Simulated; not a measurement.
Start from ZnSiP2 in the chalcopyrite structure (space group I-42d, No. 122; a = 5.419 Å, c = 10.539 Å).

One thing is altered: a hydrostatic pressure of 9 GPa.

Levels (PAW): PBE (420 eV, scalar-relativistic without spin-orbit coupling); r2SCAN (500 eV, no SOC); HSE06 (420 eV, spin-orbit coupling left out); PBE+SOC (420 eV, with spin-orbit coupling).

One geometry, relaxed with PBE, under each level:

The valence-band top lists the three highest levels at Γ (Kramers pairs under SOC), from the VBM.

| level | band gap | lowest conduction level above the VBM at special points | valence-band top at Γ | pressure |
|---|---|---|---|---|
| PBE | 1.14 eV | Γ 1.14 eV; M 1.38 eV; S 1.56 eV; S₀ 1.56 eV | 0.00, -0.14, -0.14 eV | 8.99 GPa |
| r2SCAN | 1.39 eV | Γ 1.39 eV; M 1.63 eV; S 1.82 eV; S₀ 1.82 eV | – | 7.07 GPa |
| HSE06 | … | … | – | – |
| PBE+SOC | 1.14 eV | Γ 1.14 eV; M 1.38 eV; S 1.55 eV; S₀ 1.55 eV | 0.00, -0.12, -0.16 eV | 8.98 GPa |

**Question.** Give the withheld HSE06 results.

**Answer.** 
- HSE06, band gap: 1.81 eV
- HSE06, lowest conduction level above the VBM at special points: Γ 1.81 eV; M 2.06 eV; S 2.30 eV

Single points use the geometry relaxed with PBE. Their cutoffs differ, which shifts pressures a little. Differences between runs with and without spin-orbit coupling are approximate. Load acts through the strain it causes; cell and atoms are relaxed under it. Stability against distortions was not tested. Competing high-pressure phases were not computed.
